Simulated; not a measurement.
Take Ba in the bcc (W type) structure (space group Im-3m, No. 229; a = 4.882 Å) as the base.

Levels (PAW): PBEsol (420 eV, no SOC); r2SCAN (500 eV, spin-orbit coupling left out).

The geometry is relaxed with PBEsol.

| Quantity | Value |
|---|---|
| PBEsol pressure | 0.0 GPa |

### Question
Predict the pressure from r2SCAN.

### Answer
The pressure goes from zero to 1.1 GPa.

Single points use the geometry relaxed with PBEsol. Their cutoffs differ, which shifts pressures a little. No phonon test of stability was made.
